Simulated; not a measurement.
A periodic model of amorphous Ga₂₄O₃₇Ca:

```yaml
crystal:
  lattice:
    - [9.23982, -0.38755, 0.12987]
    - [-0.38755, 9.15207, -0.20085]
    - [0.12987, -0.20085, 9.19000]
  atoms:
    - { symbol: Ga, position: [0.52428, 0.24364, 0.36984] }
    - { symbol: Ga, position: [0.77439, 0.74078, 0.96575] }
    - { symbol: Ga, position: [0.66914, 0.87190, 0.30012] }
    - { symbol: Ga, position: [0.83904, 0.38937, 0.98301] }
    - { symbol: Ga, position: [0.86868, 0.80014, 0.52845] }
    - { symbol: Ga, position: [0.50731, 0.23986, 0.75987] }
    - { symbol: Ga, position: [0.72898, 0.09189, 0.56970] }
    - { symbol: Ga, position: [0.07635, 0.32693, 0.19988] }
    - { symbol: Ga, position: [0.01968, 0.06782, 0.36608] }
    - { symbol: Ga, position: [0.58035, 0.10001, 0.05377] }
    - { symbol: Ga, position: [0.45075, 0.39858, 0.07805] }
    - { symbol: Ga, position: [0.38890, 0.63009, 0.32185] }
    - { symbol: Ga, position: [0.20932, 0.79001, 0.51954] }
    - { symbol: Ga, position: [0.46943, 0.76521, 0.02009] }
    - { symbol: Ga, position: [0.71499, 0.46558, 0.56992] }
    - { symbol: Ga, position: [0.34859, 0.45560, 0.57667] }
    - { symbol: Ga, position: [0.54526, 0.76039, 0.63987] }
    - { symbol: Ga, position: [0.93915, 0.08297, 0.98450] }
    - { symbol: Ga, position: [0.23171, 0.12678, 0.61053] }
    - { symbol: Ga, position: [0.19303, 0.37027, 0.88907] }
    - { symbol: Ga, position: [0.75817, 0.52705, 0.25531] }
    - { symbol: Ga, position: [0.03818, 0.60793, 0.74119] }
    - { symbol: Ga, position: [0.01369, 0.32571, 0.56286] }
    - { symbol: Ga, position: [0.31977, 0.94749, 0.83891] }
    - { symbol: O, position: [0.18781, 0.32625, 0.66867] }
    - { symbol: O, position: [0.53845, 0.54698, 0.63899] }
    - { symbol: O, position: [0.86787, 0.57979, 0.89039] }
    - { symbol: O, position: [0.71771, 0.89452, 0.63204] }
    - { symbol: O, position: [0.93202, 0.88307, 0.96496] }
    - { symbol: O, position: [0.19110, 0.07579, 0.79829] }
    - { symbol: O, position: [0.66098, 0.43494, 0.08063] }
    - { symbol: O, position: [0.52860, 0.76000, 0.41721] }
    - { symbol: O, position: [0.74779, 0.71338, 0.17105] }
    - { symbol: O, position: [0.10605, 0.28306, 0.38926] }
    - { symbol: O, position: [0.76283, 0.17383, 0.00160] }
    - { symbol: O, position: [0.21496, 0.59576, 0.59166] }
    - { symbol: O, position: [0.69609, 0.36735, 0.38500] }
    - { symbol: O, position: [0.23816, 0.37185, 0.09059] }
    - { symbol: O, position: [0.43319, 0.60189, 0.12591] }
    - { symbol: O, position: [0.40042, 0.43626, 0.37881] }
    - { symbol: O, position: [0.00047, 0.27642, 0.91338] }
    - { symbol: O, position: [0.68980, 0.26826, 0.67884] }
    - { symbol: O, position: [0.02822, 0.78428, 0.63910] }
    - { symbol: O, position: [0.91190, 0.46913, 0.63386] }
    - { symbol: O, position: [0.42019, 0.22407, 0.56799] }
    - { symbol: O, position: [0.29464, 0.84144, 0.99929] }
    - { symbol: O, position: [0.15676, 0.56795, 0.88857] }
    - { symbol: O, position: [0.57439, 0.91817, 0.13072] }
    - { symbol: O, position: [0.36978, 0.85724, 0.65721] }
    - { symbol: O, position: [0.62746, 0.06886, 0.39753] }
    - { symbol: O, position: [0.21662, 0.72013, 0.32281] }
    - { symbol: O, position: [0.92816, 0.13397, 0.55518] }
    - { symbol: O, position: [0.46674, 0.21447, 0.17568] }
    - { symbol: O, position: [0.78733, 0.62563, 0.45102] }
    - { symbol: O, position: [0.87669, 0.90733, 0.35975] }
    - { symbol: O, position: [0.01950, 0.12315, 0.17060] }
    - { symbol: O, position: [0.40960, 0.37006, 0.87270] }
    - { symbol: O, position: [0.94107, 0.46502, 0.16744] }
    - { symbol: O, position: [0.59897, 0.75176, 0.86475] }
    - { symbol: O, position: [0.49590, 0.07133, 0.86796] }
    - { symbol: O, position: [0.17985, 0.99516, 0.46054] }
    - { symbol: Ca, position: [0.09600, 0.70672, 0.09356] }
```

Methods: PBE, scalar-relativistic without spin-orbit coupling; r2SCAN, scalar-relativistic without spin-orbit coupling; HSE06, scalar-relativistic without spin-orbit coupling. Neutral PBE cell, which sets geometry, pressure and energy: sampling: a 2×2×2 Γ-centred mesh; Fermi-Dirac width 0.02 eV; no spin polarisation. Exact exchange is cut at the faces of this 9 Å cell, which leaves hybrid gaps a finite-size error.

A CHGNet melt-quench gave the starting glass, which DFT then relaxed. O atoms were pushed apart during the dynamics, to hinder bonds among them. The hot cell started wider than the set density and was brought back towards it in steps. It is the lowest in DFT energy of 2 quenches. It is a model cell: composition and starting density were chosen by hand, and all elements were melted together. No dispersion term was used. The quench was far faster than any real one, so the model tends to hold more defects than a real film. Values belong to this one cell and scatter from quench to quench. The volume was held where the preparation left it and the shape relaxed.

Question: Give the pressure, the energy against reference phases and the spacing of the highest filled and lowest empty levels.

Answer: 
```yaml
Pressure on a 2×2×2 Γ-centred mesh: 1.70 GPa
Largest force and stress component on that mesh (the relaxation ran on the zone centre alone): 0.07 eV/Å and 1.8 GPa
Energy relative to beta Ga2O3 + rock-salt CaO (lowest mix at this level among the phases computed, not always the ambient ones): 12.2 kJ/mol-atom
Level gap on a 2×2×2 Γ-centred mesh (PBE): 1.54 eV
Level gap at the zone centre (PBE): 1.53 eV
Level gap at the zone centre (r2SCAN): 2.06 eV
Level gap at the zone centre (HSE06): 3.21 eV
Distance between the nearest levels spread over more than a fifth of the atoms or a third of the atoms of their main element (six at least) (PBE, zone centre): 1.87 eV
```

Question: At PBE and the zone centre, how localised are the states just below and above the Fermi level (participation number: the atoms over which a state spreads)?

Answer: The highest filled state is spread over 4.2 atoms' worth, largest on O47, with weights by element (charge in smoothed Voronoi cells) O 0.96, Ga 0.03, Ca 0.01. The lowest empty state is spread over 57.9 atoms' worth, largest on Ga17, with weights by element (charge in smoothed Voronoi cells) O 0.53, Ga 0.46, Ca 0.01.

At PBE the levels at the filled edge of the gap are localised (band-tail or defect states), and the nearest spread-out levels lie 1.9 eV apart at the zone centre.

Neighbours within Ga-Ga 2.68 Å, Ga-O 2.38 Å, Ga-Ca 3.28 Å, O-O 1.58 Å, O-Ca 2.90 Å, Ca-Ca 3.87 Å count as bonded. Two cations that share two anions don't count as bonded, nor two that share one unless they lie closer than Ga-Ga 2.61 Å, Ga-Ca 3.19 Å, Ca-Ca 3.77 Å.

Added carriers, by PBE, scalar-relativistic without spin-orbit coupling run with an electronic-structure code on the zone centre alone. Charged cells keep the cell fixed and stand in a uniform background, with no image correction, at a width of 0.01 eV; where the count is odd the moment is locked at 1 μB, unless the neutral cell bore moments. Each starts from the undistorted neutral geometry alone. PBE's self-interaction favours spread-out carriers, so it can miss traps that a hybrid finds.

Question: What happens at PBE when the cell takes an extra electron and the atoms relax?

Answer: Relaxation lowers the charged cell by 0.02 eV. The largest moves are O30 0.06 Å, Ca62 0.05 Å, Ga18 0.05 Å, O46 0.03 Å. The level that holds the added charge spreads over 57.8 atoms' worth, most on Ga17 (weight 0.03): a carrier spread over the cell. No bond crosses its cut-off with a change of over 0.15 Å (metal-metal contacts aside). Made neutral again at that geometry, the cell lies +0.02 eV from the neutral start.

Question: What happens at PBE when the cell takes a hole and the atoms relax?

Answer: Relaxation lowers the charged cell by 0.27 eV. The largest moves are Ca62 0.66 Å, O47 0.32 Å, O38 0.26 Å, O51 0.26 Å. The level that was emptied spreads over 3.2 atoms' worth, most on O36 (weight 0.46): a localised (trapped) carrier, which neighbours of that atom can share. Bonds broken: Ga22-O36, O29-Ca62. Bonds formed: O38-Ca62, O39-Ca62. Made neutral again at that geometry, the cell lies +0.89 eV from the neutral start (a closed shell was imposed there, with levels 0.12 eV apart, so this is an upper bound).
